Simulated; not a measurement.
# BaF2, pressure series

Take BaF2 (space group P6_3/mmc, No. 194; a cell from a computed database, its experimental status unchecked) as the base.

```yaml
crystal:
  lattice:
    - [4.35767, 0.00000, 0.00000]
    - [-2.17884, 3.77385, 0.00000]
    - [0.00000, 0.00000, 5.99599]
  atoms:
    - { symbol: Ba, position: [0.33333, 0.66667, 0.25000] }
    - { symbol: Ba, position: [0.66667, 0.33333, 0.75000] }
    - { symbol: F, position: [0.00000, 0.00000, 0.50000] }
    - { symbol: F, position: [0.00000, 0.00000, 0.00000] }
    - { symbol: F, position: [0.66667, 0.33333, 0.25000] }
    - { symbol: F, position: [0.33333, 0.66667, 0.75000] }
```

Cell and atoms are relaxed at each pressure.

The values are results of Kohn–Sham DFT with the PBEsol functional, run with PAW and 420 eV plane waves, scalar-relativistic without spin-orbit coupling, not measurements.

Computed cases, in order: pressure −2 GPa; pressure −1 GPa; 0 GPa (base); pressure 0.3 GPa; pressure 0.7 GPa; pressure 1.5 GPa; pressure 3 GPa; pressure 5 GPa; pressure 7.5 GPa; pressure 10 GPa.

Problem. Between which two neighbouring cases does the gap turn between direct and indirect?

Solution. Between pressure −2 GPa (6.03 eV, direct at Γ) and pressure −1 GPa (6.04 eV, indirect, Γ → K). The whole series: pressure −2 GPa: 6.03 eV, direct at Γ; pressure −1 GPa: 6.04 eV, indirect, Γ → K; 0 GPa (base): 5.98 eV, indirect, Γ → K; pressure 0.3 GPa: 5.97 eV, indirect, Γ → K; pressure 0.7 GPa: 5.95 eV, indirect, Γ → K; pressure 1.5 GPa: 5.92 eV, indirect, Γ → K; pressure 3 GPa: 5.86 eV, indirect, Γ → K; pressure 5 GPa: 5.81 eV, indirect, Γ → K; pressure 7.5 GPa: 5.77 eV, indirect, Γ → K; pressure 10 GPa: 5.74 eV, indirect, Γ → K.

Load acts through the strain it causes; cell and atoms are relaxed under it. No phonon test of stability was made. No other phases were tried under pressure.
